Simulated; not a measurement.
Start of a relaxation of (ZnSe)15/(ZnTe)5 zinc blende (110) superlattice on ZnTe:

```xyz
40
Lattice="4.3699 0.0000 0.0000 0.0000 6.1800 0.0000 0.0000 0.0000 39.7323" Properties=species:S:1:pos:R:3 pbc="T T T"
Zn     0.0000     0.0000     0.0000
Se     2.1850     1.5450     0.0000
Zn     2.1850     3.0900     1.9205
Se     0.0000     4.6350     1.9205
Zn     0.0000     0.0000     3.8410
Se     2.1850     1.5450     3.8410
Zn     2.1850     3.0900     5.7615
Se     0.0000     4.6350     5.7615
Zn     0.0000     0.0000     7.6820
Se     2.1850     1.5450     7.6820
Zn     2.1850     3.0900     9.6025
Se     0.0000     4.6350     9.6025
Zn     0.0000     0.0000    11.5230
Se     2.1850     1.5450    11.5230
Zn     2.1850     3.0900    13.4435
Se     0.0000     4.6350    13.4435
Zn     0.0000     0.0000    15.3640
Se     2.1850     1.5450    15.3640
Zn     2.1850     3.0900    17.2845
Se     0.0000     4.6350    17.2845
Zn     0.0000     0.0000    19.2050
Se     2.1850     1.5450    19.2050
Zn     2.1850     3.0900    21.1255
Se     0.0000     4.6350    21.1255
Zn     0.0000     0.0000    23.0460
Se     2.1850     1.5450    23.0460
Zn     2.1850     3.0900    24.9665
Se     0.0000     4.6350    24.9665
Zn     0.0000     0.0000    26.8870
Se     2.1850     1.5450    26.8870
Zn     2.1850     3.0900    28.9398
Te     0.0000     4.6350    28.9398
Zn     0.0000     0.0000    31.1247
Te     2.1850     1.5450    31.1247
Zn     2.1850     3.0900    33.3097
Te     0.0000     4.6350    33.3097
Zn     0.0000     0.0000    35.4946
Te     2.1850     1.5450    35.4946
Zn     2.1850     3.0900    37.6796
Te     0.0000     4.6350    37.6796
```

All values below come from PBE (plane waves to 420 eV, PAW). Scalar-relativistic, without spin–orbit coupling. Its k-point mesh 6×4×1, Fermi–Dirac width 0.01 eV.

Held fixed: cell quantities a, b, angles; free forces relaxed under 0.02 eV/Å.

Q: What does it relax into, and how much energy is released?

A: The energy falls by 0.278 eV, and the end has space group Pmm2, which the start had and the run cannot lower.

```xyz
40
Lattice="4.3699 0.0000 0.0000 0.0000 6.1800 0.0000 0.0000 0.0000 40.1082" Properties=species:S:1:pos:R:3 pbc="T T T"
Zn     0.0000     0.0865    -0.0172
Se     2.1850     1.5212    -0.0525
Zn     2.1850     3.1504     1.8832
Se     0.0000     4.6258     1.8948
Zn     0.0000     0.0477     3.8416
Se     2.1850     1.5355     3.8276
Zn     2.1850     3.1329     5.7811
Se     0.0000     4.6215     5.7846
Zn     0.0000     0.0418     7.7322
Se     2.1850     1.5294     7.7276
Zn     2.1850     3.1301     9.6762
Se     0.0000     4.6178     9.6772
Zn     0.0000     0.0396    11.6243
Se     2.1850     1.5273    11.6232
Zn     2.1850     3.1291    13.5707
Se     0.0000     4.6169    13.5707
Zn     0.0000     0.0396    15.5170
Se     2.1850     1.5273    15.5182
Zn     2.1850     3.1301    17.4652
Se     0.0000     4.6178    17.4641
Zn     0.0000     0.0418    19.4091
Se     2.1850     1.5294    19.4138
Zn     2.1850     3.1329    21.3603
Se     0.0000     4.6215    21.3567
Zn     0.0000     0.0477    23.2998
Se     2.1850     1.5355    23.3137
Zn     2.1850     3.1504    25.2582
Se     0.0000     4.6258    25.2465
Zn     0.0000     0.0865    27.1585
Se     2.1850     1.5212    27.1939
Zn     2.1850     3.0136    29.2103
Te     0.0000     4.5959    29.2601
Zn     0.0000    -0.0522    31.4488
Te     2.1850     1.5003    31.4315
Zn     2.1850     3.0397    33.6248
Te     0.0000     4.5843    33.6248
Zn     0.0000    -0.0522    35.8008
Te     2.1850     1.5003    35.8180
Zn     2.1850     3.0136    38.0392
Te     0.0000     4.5959    37.9895
```
